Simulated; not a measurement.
**A computed series for InHO2: pressure series**

The reference is InHO₂ (space group Pmn2_1, No. 31; a = 3.292 Å, b = 4.563 Å, c = 5.294 Å).

Cell and atoms are relaxed at each pressure.

The values are results of Kohn–Sham DFT with the PBEsol functional, run with PAW and 420 eV plane waves, no SOC, not measurements.

| pressure (GPa) | volume per atom (Å³/atom) |
|---|---|
| -1 | 10.016 |
| 0 | 9.941 |
| 0.3 | 9.923 |
| 3 | 9.733 |
| 5 | ? |
| 7.5 | 9.465 |

Task: Fit the third-order Birch–Murnaghan form P(V) = (3B₀/2)[(V₀/V)^(7/3) − (V₀/V)^(5/3)]·[1 + (3/4)(B₀′ − 4)((V₀/V)^(2/3) − 1)] (squares taken in P) to the rows shown and predict the withheld row.

Result: Least squares on the printed values gives V₀ = 9.942 Å³/atom, B₀ = 135 GPa, B₀′ = 5.0; this predicts 9.609 Å³/atom, and the run gives 9.608 Å³/atom, in agreement.

Load acts through the strain it causes; cell and atoms are relaxed under it. No phonon test of stability was made. Competing high-pressure phases were not computed.
